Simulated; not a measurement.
Consider the following.

End structure of a flat kagome layer of single hydrogen atoms (3 atoms a cell), a constructed model, at the in-plane lattice given:

```
CELL_PARAMETERS angstrom
      4.00000     0.00000     0.00000
     -2.00000     3.46410     0.00000
      0.00000     0.00000    17.00000
ATOMIC_POSITIONS crystal
  H  0.00000 0.00000 0.47059
  H  0.50000 0.00000 0.47059
  H  0.00000 0.50000 0.47059
```

Model: 3-atom slab, 6x6x1 mesh, Fermi-Dirac 0.05 eV, dipole correction, all atoms relaxed; symmetry of the start imposed, which keeps the atoms from pairing into H2 molecules; spin-polarised from one start with parallel moments (other orders not tried) (start moments in μB, atoms counted from 1: H1 1, H2 1, H3 1), no spin-orbit, no U. The starting moment vanished. The layer is a metal with few levels near the Fermi level on this coarse mesh, so a denser mesh can shift the work function noticeably.

Q: Estimate the work function of the top face that PBE with D3(BJ) dispersion run with an electronic-structure code returns for this input.

A: 5.88 eV
